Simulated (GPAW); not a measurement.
## Converging the k-point mesh: a (001) slab of Be (cut from a parent of space group no. 194; 6 atoms in the cell)

```
Be
1.0
    2.27855     0.00000     0.00000
   -1.13928     1.97328     0.00000
    0.00000     0.00000    22.90520
Be
6
Direct
  0.66667   0.33333   0.30561
  0.33333   0.66667   0.38336
  0.66667   0.33333   0.46112
  0.33333   0.66667   0.53888
  0.66667   0.33333   0.61664
  0.33333   0.66667   0.69439
```

Method of the run: PBE, GPAW PAW datasets PBE (gpaw-data 1.0.1) (plane waves; GPAW 25.7.0).

Base settings: mode = pw; ecut = 800 eV; xc = PBE; kpts = 8 8 1; mesh shift (steps) = 0 0 0; occupations.name = fermi-dirac; occupations.width = 0.1 eV; nbands = -12; convergence.density = 1e-05 e/electron; symmetry.symmorphic = false.

Only quantities that move along the ladder and can be compared are tabulated.

The count of work is k-points × plane waves × bands × iterations; it is no time. Core times come from one kind of shared machine, to one figure; runs under 30 s give none.

The starting cell has typed, rounded lattice constants, without a prior relaxation at this level. The slab is cut from that crystal, and its faces are unrelaxed. Its lattice was rescaled by up to half a per cent. Without a gap this mesh is coarse (it stands for a supercell whose shortest in-plane vector is 18 Å).

Steps (kpts): 3 3 1; 4 4 1; 5 5 1; 6 6 1; 8 8 1; 9 9 1; 10 10 1; 12 12 1; 14 14 1; 16 16 1; 19 19 1; 22 22 1; 26 26 1; 31 31 1; 36 36 1; 43 43 1.

### Question
What is the coarsest kpts that holds the free energy within 5 meV/atom of the last step, with all finer ones?

### Answer
12 12 1, at 0.11 of the last step's count of work and about 0.1 of the last step's time; the step before is off by 8.4 meV/atom.

### Question
What is the coarsest kpts that holds the forces within 0.01 eV/Å of the last step, with all finer ones?

### Answer
19 19 1, at 0.21 of the last step's count of work and about 0.2 of the last step's time; the step before is off by 0.015 eV/Å.

```csv
kpts,free energy less the last step's (meV/atom),largest difference of a force vector from the last step's (eV/Å),count of work / last,core time / last (rough)
3 3 1,366.65,0.491,0.023,–
4 4 1,-29.69,0.388,0.022,–
5 5 1,-45.38,0.246,0.030,–
6 6 1,36.75,0.228,0.037,–
8 8 1,-9.57,0.119,0.057,–
9 9 1,5.53,0.079,0.071,–
10 10 1,8.39,0.080,0.086,–
12 12 1,0.95,0.037,0.11,0.1
14 14 1,-1.65,0.028,0.13,–
16 16 1,2.02,0.015,0.14,0.2
19 19 1,1.06,0.008,0.21,0.2
22 22 1,0.51,0.005,0.31,0.2
26 26 1,0.06,0.006,0.37,0.3
31 31 1,0.05,0.001,0.50,0.4
36 36 1,-0.04,0.001,0.69,0.4
43 43 1,0.00,0.000,1.0,1
```
